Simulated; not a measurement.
## Ta3N5 (Cmcm): the defect Ta on the N site (Ta_N)

These are PBE, PAW (plane waves to 420 eV) values and carry that method's errors. The supercell holds 96 host sites (3×1×1 repeats of a cell of 32 atoms), with a 2×2×2 shifted k-point sampling for the final energies. Site at the start: the N(1) site. Charged cells carry a point-charge image correction with potential alignment at far atoms. Dielectric constants: PBE linear response of the host. These values are not converged in cell size to better than tenths of an eV.  Spin–orbit coupling is left out, which matters for these heavy elements. Each state is the lowest found from its start.

Formation energies E_f are given with the Fermi level at the valence-band maximum. Chemical conditions: N-rich (Δμ(N) = 0.00 eV, Δμ(Ta) = -2.77 eV; only phases computed here count, gases as isolated molecules at 0 K); Ta-richest allowed (Δμ(N) = -0.67 eV, Δμ(Ta) = -1.66 eV, bounded by epsilon TaN; only phases computed here count, gases as isolated molecules at 0 K). Reference phases: N: N2 molecule in a box, Ta: bcc Ta.

In at least one state atoms left their starting sites on relaxation (a large move, or an atom on the emptied site), so the name describes the start.

Charges with a result: +4, +3, +2, +1. Others weren't obtained, and one of them could lie lower, also by skipping a charge.

```json
[
 {"charge": "+4", "moment (μB)": "not spin-polarised", "largest move off a lattice site (Å)": "2.70", "image correction with alignment (eV)": "1.43", "E_f, N-rich (eV)": "1.07", "E_f, Ta-richest allowed (eV)": "-0.70"},
 {"charge": "+3*", "moment (μB)": "1.0", "largest move off a lattice site (Å)": "2.69", "image correction with alignment (eV)": "–", "E_f, N-rich (eV)": "–", "E_f, Ta-richest allowed (eV)": "–"},
 {"charge": "+2*", "moment (μB)": "not spin-polarised", "largest move off a lattice site (Å)": "2.69", "image correction with alignment (eV)": "–", "E_f, N-rich (eV)": "–", "E_f, Ta-richest allowed (eV)": "–"},
 {"charge": "+1*", "moment (μB)": "fractional", "largest move off a lattice site (Å)": "2.70", "image correction with alignment (eV)": "–", "E_f, N-rich (eV)": "–", "E_f, Ta-richest allowed (eV)": "–"}
]
```

* At this level the carrier isn't localised at the defect: at charge +3 electrons occupy the conduction band; at charge +2 electrons occupy the conduction band; at charge +1 electrons occupy the conduction band. Such a state is shallow or no state of the defect, and this cell gives it no level.

Flagged in the runs: a doubtful potential alignment, a host whose relaxation on this sampling wasn't shown to rest, a strain field that reaches the edge of the cell.

All states together cost about 8 core-hours (a rough figure).
